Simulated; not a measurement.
## NbSi2: element substitutions

The reference is NbSi$_{2}$ (space group P6_222, No. 180; a = 4.8105 Å, c = 6.6185 Å).

Each row replaces one element on all its sites; cell and atoms are relaxed.

Calculations: PBE/PAW, no spin-orbit coupling.

| variant | shortest interatomic distance | density |
|---|---|---|
| base | 257.5 pm | 5.60 g/cm³ |
| Nb → Ta | 256.8 pm | 8.95 g/cm³ |
| Si → Ag | 281.8 pm | 9.49 g/cm³ |
| Nb → Tl | 242.5 pm | 5.73 g/cm³ |

Whether these cells are dynamically stable was not tested. As relaxed here, NbAg2 and TlSi2 are hypothetical phases, not in the database extracts checked. All final runs are without spin polarisation. An odd electron count without spin: TaSi2, NbSi2, NbAg2 and TlSi2. TlSi2 changed shape or symmetry markedly on relaxing and may have left the parent's structure type. NbAg2 has a high density of states at the Fermi level and may be magnetic at this level.
